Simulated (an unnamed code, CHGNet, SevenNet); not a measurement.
How the equilibrium lattice constant a of CsGeI3 (R3m, No. 160, hexagonal axes; start COD 4123710) moves with the method

No measured value is used here.

```
level (code)              value (Å)
------------------------  ---------
CHGNet-r²SCAN (CHGNet)        8.426
SevenNet-0 (SevenNet)         8.554
SevenNet-l3i5 (SevenNet)      8.500
LDA (unnamed code)                  8.130
PBE (unnamed code)                  8.516
PBEsol (unnamed code)               8.260
r²SCAN (unnamed code)               8.450
```

CHGNet-r²SCAN, SevenNet-0, SevenNet-l3i5, LDA, PBE, PBEsol, r²SCAN: the relaxation could not lower the start's symmetry, so the cell can be a saddle point above a distorted one. CHGNet-r²SCAN's a lies near r²SCAN's, but its cell is much longer along the polar axis: c is 11.88 Å, against 10.84 Å under r²SCAN. Cutoffs differ between the levels. The unnamed code's density-functional and Hartree–Fock values are scalar-relativistic unless marked +SOC, with PAW data made under PBE.

Machine-learned potentials (CHGNet-r²SCAN, SevenNet-0, SevenNet-l3i5) are trained on DFT data, which may include these solids.

The unnamed code is a program for electronic structure.
